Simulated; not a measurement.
Defect: interstitial H in TiO2 (Pbca), charge state +1. These are PBE, PAW (plane waves to 420 eV) values and carry that method's errors.

96-site cell at the relaxed PBE lattice, the Γ point alone, smearing 0.01 eV, spin-restricted, no finite-size correction. Static, classical nuclei. The charge state is imposed; whether it is stable for some Fermi level was not computed. Sites that were not tried may lie lower.

Barriers: single points on a 2×2×2 k-point mesh shifted by half a step at the bands' geometries.

The step: a direct jump of one H atom. Atoms about the jump, Cartesian Å from the middle of the jump, before and after:

```tsv
atom	x0	y0	z0	x1	y1	z1
H1	-0.12	0.31	-0.48	0.12	-0.31	0.48
O2	0.60	-1.13	1.14	0.51	-1.03	1.03
O3	-0.46	0.89	-1.19	-0.49	1.01	-1.29
O4	-1.22	0.88	1.42	-1.22	0.87	1.42
O5	2.07	1.05	-0.20	2.07	1.06	-0.19
O6	0.61	-1.56	-1.58	0.60	-1.58	-1.59
Ti7	-0.28	-2.51	0.11	-0.35	-2.64	-0.01
O8	-1.97	-1.53	-0.01	-1.99	-1.55	-0.02
Ti9	2.32	-0.24	1.11	2.47	-0.16	1.14
Ti10	-0.24	-0.37	-2.83	-0.28	-0.26	-2.65
Ti11	-1.52	2.24	0.16	-1.48	2.17	0.12
Ti12	1.19	2.18	-1.67	1.12	2.14	-1.64
Ti13	-0.29	-0.23	2.86	-0.31	-0.22	2.93
O14	1.37	0.86	2.55	1.36	0.84	2.55
O15	0.22	3.08	-0.02	0.23	3.09	0.01
Ti16	-2.85	-0.24	1.09	-2.86	-0.26	1.08
```

Question: Where do these atoms stand at the saddle point, and how high is it?

Answer: 
```csv
atom,x,y,z
H1,0.07,-0.03,-0.08
O2,0.47,-0.86,0.79
O3,-0.33,0.74,-1.02
O4,-1.30,0.92,1.51
O5,2.14,1.07,-0.21
O6,0.59,-1.67,-1.69
Ti7,-0.33,-2.56,0.03
O8,-2.02,-1.57,-0.02
Ti9,2.38,-0.22,1.10
Ti10,-0.26,-0.32,-2.68
Ti11,-1.49,2.17,0.15
Ti12,1.17,2.13,-1.62
Ti13,-0.31,-0.18,2.86
O14,1.35,0.83,2.54
O15,0.23,3.07,-0.01
Ti16,-2.89,-0.27,1.10
```
It lies 0.63 eV above the start and 0.57 eV above the end. The program found a first-order saddle point.
